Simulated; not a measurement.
Step 1 of the relaxation of C on the O site in monoclinic ZrO2, charge −1: positions (Å) and forces (eV/Å). Method: PBE, PAW (plane waves to 420 eV). 2×2×2 shifted k-points, spin-polarised from a moment of 1 μB. The relaxation began from the geometry relaxed at the charge before, with small random moves.

```
96
Lattice="10.3787 0.0000 -0.0063 0.0000 10.4835 0.0000 -1.8006 0.0000 10.6059" Properties=species:S:1:pos:R:3:forces:R:3 pbc="T T T"
Zr     1.2236     0.2423     1.1148    0.0136    0.0186   -0.1114
Zr     0.8228     2.4444     3.8369   -0.7375   -2.4228   -2.3014
Zr     3.4867     2.8598     1.5387    0.2802   -0.3763   -0.3715
Zr     2.9706     4.9616     4.2011    2.1210    1.2273   -0.5201
O     -0.4744     0.9402     4.5290    0.6580    0.3566    0.0562
O      0.0091     1.7186     1.8008    0.0768    0.1728    0.3655
C      1.4376     3.8754     5.1863   -0.0852    0.3744    0.6087
O      1.9417     3.9539     2.5032   -0.8322    0.2716    0.4816
O      2.4107     1.3042     2.7741   -0.3590   -0.1985    0.2304
O      2.8199     1.3519     0.1242   -0.0304   -0.0329   -0.0787
O      4.2604     3.5507     3.3962    0.2403    0.0547    0.4978
O      4.7178     4.3270     0.7829    0.0631    0.0652   -0.0305
Zr     0.3327     0.2418     6.4038   -0.2723   -0.2187    0.3844
Zr    -0.1047     2.3993     9.0682   -0.1955   -0.2543    0.4047
Zr     2.5427     2.9018     6.7757    1.3211   -1.0390    1.5250
Zr     2.1409     5.0135     9.4942    0.0828    0.1785    0.3454
O     -1.3242     0.8833     9.7947    0.0952    0.0804   -0.0287
O     -0.9145     1.7477     7.1782    0.7014   -0.4779   -0.2372
O      0.5526     3.8972    10.5038   -0.0817   -0.0006    0.0469
O      0.9522     3.9632     7.9445    0.4915   -0.0879   -1.2381
O      1.4870     1.2491     8.0765   -0.3206    0.4970   -0.3871
O      1.9799     1.2641     5.4160   -0.3927    0.7565    0.3585
O      3.3801     3.5619     8.7342   -0.2896   -0.0525   -0.4708
O      3.9544     4.2615     6.0973   -1.2751   -0.4170   -0.3779
Zr     1.2380     5.4717     1.1214   -0.1874    0.1317   -0.5340
Zr     0.7813     7.6210     3.7691    0.0710    0.7193   -0.3802
Zr     3.4800     8.0854     1.5346    0.1192    0.2281   -0.1876
Zr     3.0237    10.2558     4.1823    0.3256   -0.1601   -0.3519
O     -0.4498     6.2130     4.5224   -0.0616   -0.7223    0.0558
O     -0.0029     6.9559     1.8462    0.0607   -0.0480    0.1622
O      1.4338     9.1446     5.1683   -0.0068   -0.0164    0.0024
O      1.8905     9.2145     2.5202    0.0634    0.0214    0.0788
O      2.3160     6.5055     2.7449    0.2539   -0.1354    0.4438
O      2.8222     6.5814     0.1243   -0.0321    0.0027    0.0520
O      4.2569     8.7746     3.4221   -0.1535    0.0762    0.0955
O      4.7073     9.5649     0.7837    0.0190   -0.0139    0.0694
Zr     0.3879     5.3724     6.3403   -0.7842    1.8525    2.0175
Zr    -0.1217     7.6185     9.0392    0.0187   -0.0433    0.0867
Zr     2.5870     8.0911     6.8275    0.0356    0.0859    0.4294
Zr     2.1300    10.2464     9.4888    0.1717   -0.0318    0.0876
O     -1.3301     6.1359     9.8067    0.1052    0.0766    0.0418
O     -0.8686     6.9986     7.1624    0.2113   -0.2246   -0.1034
O      0.5573     9.1320    10.4750   -0.0613   -0.0540   -0.0421
O      1.0066     9.2127     7.8171   -0.0106   -0.0835   -0.0846
O      1.5215     6.4970     8.0980   -0.2879    0.1196   -0.4295
O      1.9304     6.6166     5.4231    0.0781   -0.2071   -0.3022
O      3.3715     8.7879     8.7477   -0.1053   -0.0200   -0.1625
O      3.8210     9.5475     6.0777   -0.0344    0.0378   -0.0655
Zr     6.4254     0.2374     1.1081   -0.0449   -0.0570   -0.1929
Zr     5.9636     2.4021     3.7639   -0.0020   -0.0700   -0.2271
Zr     8.6841     2.8511     1.5412   -0.1823   -0.1371   -0.5690
Zr     8.2656     4.9972     4.1875   -1.1841    0.6986   -0.0492
O      4.7596     0.9036     4.4935    0.0064    0.0699   -0.0118
O      5.2092     1.7097     1.8387   -0.0157    0.0916    0.1719
O      6.6540     3.8981     5.1595    0.2164    0.0091   -0.0579
O      7.0848     3.9761     2.5062    0.0537   -0.0891    0.2045
O      7.5532     1.2806     2.7717    0.0336    0.1326    0.1663
O      8.0023     1.3476     0.1229    0.0073    0.0541    0.0164
O      9.4203     3.5544     3.4351    0.7420   -0.3585    0.2125
O      9.8872     4.3541     0.8068    0.0718   -0.0617    0.1067
Zr     5.5260     0.2316     6.4053    0.1165   -0.2153    0.0788
Zr     5.0607     2.3956     9.0312    0.1848   -0.1118    0.4082
Zr     7.7824     2.8545     6.8373   -0.3902    0.0165    0.2499
Zr     7.3312     5.0043     9.4878   -0.1464    0.1431    0.1041
O      3.8470     0.9195     9.8002   -0.0245   -0.0034    0.0038
O      4.3253     1.6929     7.1500   -0.4954    0.3221   -0.1311
O      5.7489     3.9007    10.4708   -0.0412   -0.0865   -0.0261
O      6.2091     3.9671     7.8292   -0.0010    0.0351   -0.1342
O      6.6779     1.2757     8.0868   -0.1051    0.0620   -0.1772
O      7.1105     1.3516     5.4333   -0.0449    0.0449   -0.0608
O      8.5388     3.5198     8.7739    0.0884   -0.0874   -0.0421
O      8.9876     4.3732     6.1330   -0.1713   -0.0969   -0.3127
Zr     6.4221     5.4758     1.1145    0.1268    0.0061   -0.1488
Zr     5.9584     7.6281     3.7681    0.2754    0.0957   -0.0514
Zr     8.6732     8.0969     1.5391   -0.1504    0.0377   -0.2109
Zr     8.2344    10.2678     4.1822   -0.3219   -0.2527   -0.0506
O      4.7673     6.1941     4.5334   -0.5629   -0.4487    0.0342
O      5.1951     6.9457     1.8567   -0.1159    0.0075   -0.0168
O      6.6564     9.1389     5.1527   -0.0207    0.0686    0.0587
O      7.0901     9.2247     2.5067    0.0521   -0.0322    0.0489
O      7.5463     6.5255     2.7749    0.1604   -0.1574    0.1295
O      8.0120     6.5884     0.1292   -0.0205    0.0359    0.0246
O      9.4461     8.7815     3.4385    0.0885    0.0082    0.1314
O      9.8882     9.5800     0.8002    0.0629    0.0286   -0.0006
Zr     5.5227     5.4805     6.4021    0.6204    0.4547    0.1298
Zr     5.0790     7.6331     9.0602    0.0445    0.0877    0.1464
Zr     7.8011     8.0783     6.8341   -0.0766    0.0017    0.0669
Zr     7.3308    10.2539     9.4812   -0.1109    0.0294    0.1355
O      3.8597     6.1687     9.8105   -0.0691   -0.1148    0.0805
O      4.2938     6.9490     7.1757    0.0316   -0.1280   -0.1709
O      5.7454     9.1378    10.4677   -0.0277   -0.0095    0.0070
O      6.1997     9.2084     7.8166   -0.0381    0.0650   -0.0939
O      6.6666     6.5228     8.0909   -0.0223   -0.0580   -0.1274
O      7.1287     6.5949     5.4239    0.0230   -0.0595    0.1127
O      8.5383     8.7709     8.7673    0.1464   -0.1490   -0.0853
O      8.9921     9.5956     6.1037    0.1516    0.1110   -0.0114
```

The cell's energy here lies 0.84 eV above the relaxed end, reached after 7 steps.
